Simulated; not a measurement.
The reference is SiC in the wurtzite structure (space group P6_3mc, No. 186; a = 3.075 Å, c = 5.049 Å). Axes: x lies along a and z along c of the hexagonal cell.

All numbers come from plane-wave PAW DFT at the r2SCAN level (unnamed code 500 eV), no SOC, earlier PAW set.

Before the change:

The smallest direct gap is 4.48 eV and the band gap is 2.65 eV.

It is then changed as follows: strain tensor (xx, yy, zz, yz, xz, xy) = (+1.47, +0.03, +1.15, −0.08, −0.31, −0.97) %, atoms relaxed at fixed cell.

How does this affect the smallest direct gap, band gap, hole mass and stress?

The smallest direct gap falls by 0.10 eV to 4.38 eV; the band gap shrinks by 0.09 eV to 2.56 eV; the hole mass (principal values) amounts to 0.28, 1.5, 2.4 mₑ (at Γ); the stress (xx, yy, zz, yz, xz, xy; compression positive) is (-7.98, -2.00, -6.97, 0.23, 1.00, 4.06) GPa.

Effective masses come from finite differences of ±0.01 Å⁻¹. No phonon test of stability was made.
